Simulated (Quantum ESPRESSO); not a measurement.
Quantum ESPRESSO 7.5, DFT, PBE, plane waves, PseudoDojo 0.5 standard norm-conserving PBE (local tails restored to the Coulomb form): Al(100) slab of 12 layers, 1x1, atoms displaced (Al12), unrelaxed, 12 atoms. Basis and mesh were picked for this test and aren't claimed converged.

* **cell**: 2.86, 2.86, 34.27 Å; 90, 90, 90°
* **distance to the nearest atom**: 2.56 to 2.85 Å
* **task**: scf
* **k mesh**: 6×6×1
* **ecutwfc**: 40 Ry
* **ecutrho**: 160 Ry
* **occupations**: smearing
* **smearing**: mv
* **degauss**: 0.02 Ry
* **conv_thr**: 1.2e-08 Ry
* **tprnfor**: true
* **tstress**: false
* **k-point pools (-nk)**: 8
* **diagonalization**: david (default)
* **k-points computed**: 20
* **bands**: 22
* **electrons**: 36
* **G-vectors of the density**: 64857
* **FFT grid**: 24×24×270

Settings of this run: mixing_mode = local-TF, mixing_beta = 0.1, mixing_ndim = 8; 8 ranks.

```
SCF iteration  band solver's avg # of iterations (first pass)  estimated scf accuracy (Ry)
-------------  ----------------------------------------------  ---------------------------
1                                                         2.8                   0.75405302
2                                                         1.4                   0.72736902
3                                                         1.0                   0.15056253
4                                                         3.1                   0.02055903
5                                                         8.6                   0.01181528
6                                                         3.1                   0.03946141
7                                                         1.2                   0.04556761
8                                                         1.9                   0.07746240
9                                                         1.2                   0.07638839
10                                                        2.0                   0.01838976
11                                                        3.1                   0.02258590
12                                                        3.4                   0.14586296
13                                                        1.1                   0.16496057
14                                                        3.1                   0.00174981
…                                                           …                            …
28                                                        5.7                   0.00005699
29                                                        1.8                   0.00004694
30                                                        3.5                   0.00007596
31                                                        1.1                   0.00003441
32                                                        1.0                   0.00002598
33                                                        1.0                   0.00002212
34                                                        1.8                   0.00000391
35                                                        2.6                   0.00001862
…                                                           …                            …
47                                                        2.5                   0.00000167
48                                                        1.8                   0.00000060
49                                                        1.8                   0.00000006
50                                                        4.1                   0.00000004
51                                                        1.1                   0.00000002
52                                                        3.3                   0.00000013
53                                                        3.5                   0.00000002
54                                                        1.6                      3.0E-09
```

It converged after 54 SCF iterations.

Problem. Which change of one setting makes this cycle converge in far fewer steps?

Solution. This is not unique; one that fits is mixing_beta = 0.4 (23 SCF iterations), all else kept. The other changes of this size gave: mixing_beta = 0.2 (27); mixing_beta = 0.7 (29); mixing_mode = plain (32); mixing_mode = TF (73). The first change moves the result by: energy equal as printed, forces (largest component) 0.077 meV/Å. Counts are of single runs.
